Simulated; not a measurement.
A stack in vacuum: GaN-ML (1×1) on BP-ML (1×1), started at antiparallel, no shift (BP-ML is planar boron phosphide; facing Ga atop P and N atop B, held by symmetry; BP-ML and GaN-ML a predicted or substrate-bound sheet, here free; layers strained to one cell).

Methods: PBE+D3(BJ) (plane waves to 420 eV, PAW); PBE+D3(BJ) with spin-orbit coupling (plane waves to 420 eV, PAW); HSE06 (plane waves to 420 eV, PAW). Geometries and values that name no level are of the first. Values not marked SOC have no spin–orbit coupling; PBE gaps are too small against experiment. Its k-point mesh 12×12×1, Fermi–Dirac width 0.01 eV. HSE06 ran on meshes of its own (9×9×1); its edges and gaps are taken over the mesh and over extra points off it, mostly where PBE has its edges. A dipole correction is on.

### Question
Predict its spacing, binding, gap and band alignment.

### Answer
* **gap between facing atomic planes**: 3.58 Å
* **step of the vacuum level across the stack (top less bottom)**: +0.14 eV
* **interaction energy of the frozen layers**: -17.6 meV/Å²
* **interaction energy without the D3 term at this geometry**: +2.8 meV/Å²
* **PBE gap over the mesh and listed points off it**: 1.08 eV, indirect (lowest direct gap 1.12 eV)
* **valence and conduction edges under the vacuum level of the lower face**: 5.21 and 4.13 eV
* **HSE06 gap at the same geometry**: 1.59 eV
* **PBE+SOC gap at the same geometry**: 1.08 eV
* **valence and conduction offsets, upper less lower, from the shift of the potential inside the sheets**: -0.07 and +1.23 eV
* **pair of offsets from the separate layers' vacuum levels**: -0.13 and +1.17 eV
* **alignment**: type I (straddling)
